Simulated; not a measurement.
Start from MgTe in the zinc blende structure (space group F-43m, No. 216; a = 6.4393 Å). Axes: x, y, z lie along the cube axes.

The values are results of PBEsol (PAW; 420 eV plane waves; without spin-orbit coupling), not measurements.

Before the change:

```
Quantity                                     Value
-----------------------------  -------------------
Pressure                                 -0.01 GPa
Valence-band top at Γ          0.00, 0.00, 0.00 eV
Band gap                                   2.35 eV
Shortest interatomic distance              2.788 Å
```

One thing is altered: biaxial strain +0.50 %, plane normal [001], relaxed out of plane (Cartesian); in-plane vectors clamped, the third vector and the atoms free.

**Question.** What happens to the pressure?

**Answer.** The pressure (mean of the normal stresses, compression positive) falls by 0.10 GPa, from -0.01 GPa to -0.11 GPa.

**Question.** What happens to the out-of-plane strain?

**Answer.** The out-of-plane strain amounts to -0.72 %.

**Question.** Estimate the effect on the valence-band top at Γ.

**Answer.** The valence-band top at Γ (three highest levels, from the VBM) becomes 0.00, -0.03, -0.03 eV (base: 0.00, 0.00, 0.00 eV).

**Question.** Predict the new band gap.

**Answer.** The band gap falls by 0.035 eV to 2.31 eV.

**Question.** How does this affect the shortest interatomic distance?

**Answer.** The shortest interatomic distance goes up by 0.003 Å, from 2.788 Å to 2.791 Å.

Spin-orbit coupling, missing from the scalar runs, can matter with Te. No phonon test of stability was made.
